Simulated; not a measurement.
**What 6 layers does to CsI**

Start from CsI in the CsCl type structure (space group Pm-3m, No. 221; a = 4.667 Å). Axes: x, y, z lie along the cube axes.

Now apply this change: a free-standing slab of 6 layers (12 atoms, 2 a layer) is cut normal to [110], with 15 Å of vacuum and the in-plane cell held at bulk.

All numbers come from plane-wave PAW DFT at the PBE level (unnamed code 420 eV), no spin-orbit coupling. Settings: 7×5×1 k-points, 0.05 eV Fermi–Dirac smearing, for the changed cell.

The layer's space group (with vacuum) comes out as Pmma (No. 51) and the shortest interatomic distance decreases by 0.0793 Å (4.042 Å → 3.962 Å). The band gap falls by 0.314 eV (3.69 eV → 3.37 eV) and the gap character is direct at Γ. The valence-band top at Γ (three highest levels, from the VBM) comes out as 0.00, 0.00, -0.29 eV and the excess energy per area of both faces (slab less bulk energy over the cell's area: twice a surface energy) comes out as 0.21 J/m². The thickness between the outermost nuclei comes out as 16.48 Å and the change of the spacing d12 from its bulk value of 3.300 Å amounts to -2.0 %. The change of the spacing d23 from its bulk value of 3.300 Å is +0.5 %.

Cost of the whole job for the changed cell (relaxation, final SCF and bands): around 7 core-minutes (rough).

Slab and bulk use different k-meshes, which limits the precision of the excess energy. With I present, leaving out spin-orbit coupling can change the band edges. Stability against distortions was not tested. Labels are those of the standard path for the cell's own space group.
